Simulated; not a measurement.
## CoGe2 (model structure, from the MoSi2 type, I4/mmm, No. 139): c axis length by level of theory

No measured value is used here.

```
level (code)          value (Å)
-------------------  ----------
PBE         (withheld)
PBEsol           7.778
PBE-D3(BJ)       7.813
```

**Question.** Fill in the missing entries.

**Answer.** 
- PBE, value (Å): 7.948

PBE, PBEsol, PBE-D3(BJ): the starting moments vanished in the run, and other orders were not tried. PBE-D3(BJ): a distance in the relaxed structure lies near a switch of the dispersion term, which can move the cell. The program's density-functional and Hartree–Fock values are scalar-relativistic unless marked +SOC, with PAW data made under PBE.

A model structure was made by putting elements into a prototype or built by hand; it is no filed structure, need not be a known phase, and can be a saddle point held by its symmetry.
